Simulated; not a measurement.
```xyz
32
Lattice="5.2689 -0.0007 0.0079 -2.6351 4.5641 0.0000 0.0130 0.0075 8.6836" Properties=species:S:1:pos:R:3 pbc="T T T"
B      0.0093     1.5195     0.0656
B     -0.0272     1.5098     4.2859
B     -1.3145     3.8124     0.0656
B     -1.3412     3.7857     4.2859
B      2.6415     1.5251     0.0057
B      2.6651     1.5387     4.3010
B      1.3311     3.8113     0.0763
Al     1.3319     3.8117     4.3415
B      1.3217     0.7631     2.1701
B      1.3023     0.7519     6.4616
B     -0.0218     3.0302     2.1700
Al    -0.0318     3.0244     6.5909
B      3.9532     0.7914     2.1616
B      3.9922     0.7568     6.5476
B      2.6620     3.0279     2.1616
B      2.6515     3.0789     6.5476
N      0.0096     1.5080     1.6391
N      0.0029     1.4000     5.8856
N     -1.3244     3.8184     1.6391
N     -1.4212     3.8666     5.8856
N      2.6337     1.5206     1.6028
N      2.6454     1.5273     5.9614
N      1.3326     3.8121     1.6721
N      1.4321     3.8696     6.1246
N      1.3225     0.7636     3.7606
N      1.3325     0.7693     8.1378
N     -0.1114     2.9784     3.7433
N      0.0192     3.0538     8.3671
N      3.9442     0.8919     3.7148
N      3.9782     0.7880     8.1815
N      2.7445     2.9698     3.7148
N      2.6715     3.0513     8.1815
```

The mixing enthalpy is taken against the end members in the wurtzite type (which need not be the stable form of BN), relaxed in the same cell and mesh.

Method: PBE (plane waves to 420 eV, PAW). Spin–orbit coupling is left out; PBE gaps are too small against experiment. Its k-point mesh 4×4×2, Fermi–Dirac width 0.01 eV.

### Question
Give the composition and order of this alloy cell, and its volume, bond lengths, mixing enthalpy and gap.

### Answer
A 32-atom cell of (B,Al)N started in the wurtzite structure, site fractions B 0.875, Al 0.125, short-range order -0.05 in the first shell of the mixed sites (0 is random, a negative value favours unlike neighbours), space group Cm at the end.
| Quantity | Value |
|---|---|
| volume per atom | 6.53 Å³ |
| B–N bonds | 1.599 Å on average, from 1.514 to 1.677 (56) |
| Al–N bonds | 1.769 Å on average, from 1.754 to 1.787 (8) |
| mixing enthalpy per site of the mixed sublattice | 337 meV |
| departure of the mean lattice parameter from Vegard's line | +0.3 % |
| PBE gap over the mesh and listed points off it | 4.99 eV |
